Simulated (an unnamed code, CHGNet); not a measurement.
For SiNi2 (P6₃/mmc, No. 194, 6 atoms in the cell; start mp-507; a measured phase of this formula has another space group), the machine-learned potential CHGNet 0.3.0 (trained on PBE and PBE+U data) gives:

| Property | Value |
|---|---|
| lattice constant a | 3.913 Å |
| c axis length | 4.950 Å |

Q: What does r²SCAN+rVV10 (unnamed code, PAW) give for the same quantities?

A: 
- lattice constant a: 3.864 Å (drops by 1.3 %)
- lattice parameter c: 4.913 Å (shrinks by 0.7 %)

Changes are worked out from the printed values.

Unless a cell is named, each level is at its own relaxed cell (CHGNet 0.3.0 10.94, r²SCAN+rVV10 10.59 Å³/atom).

The crystal itself was run without spin with r²SCAN+rVV10; a magnetic state was not tried in these runs.

Caveats: the relaxation could not lower the start's symmetry, so the cell can be a saddle point above a distorted one (CHGNet 0.3.0, r²SCAN+rVV10). The unnamed code's density-functional and Hartree–Fock values are scalar-relativistic unless marked +SOC, with PAW data made under PBE.

A start named mp-… is a Materials Project structure, which need not be a measured phase.
